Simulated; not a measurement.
**A Al vacancy (middle of the slab) in a 2x2 cell of the 1x1 (0001) surface of corundum (cut with top plane Al)**

Host crystal: corundum, with a band gap (PBE, scalar-relativistic without spin-orbit coupling).

Method: PBE (plane waves to 420 eV, PAW).

Model: 79-atom slab, 6.7 Å thick at the start (thin: gaps and levels are the slab's own), 3x3x1 mesh, Fermi-Dirac 0.01 eV, dipole correction, 16 atoms held, the rest relaxed; held to the start's symmetry, so lower structures may exist; spin-polarised from one start with parallel moments (other orders not tried), ending with about 3.0 μB a cell, a value that depends on the mesh; orders that need a larger cell were not tried, no spin-orbit, no U. The slab shows no gap over 0.04 eV on its mesh.

- formation energy against fcc Al = 1072 kJ/mol
- change of the step from the bottom to the top vacuum level, against the clean slab = 1.07 eV
- energy released by relaxation = 1.48 eV
- largest move of a host atom = 0.36 Å
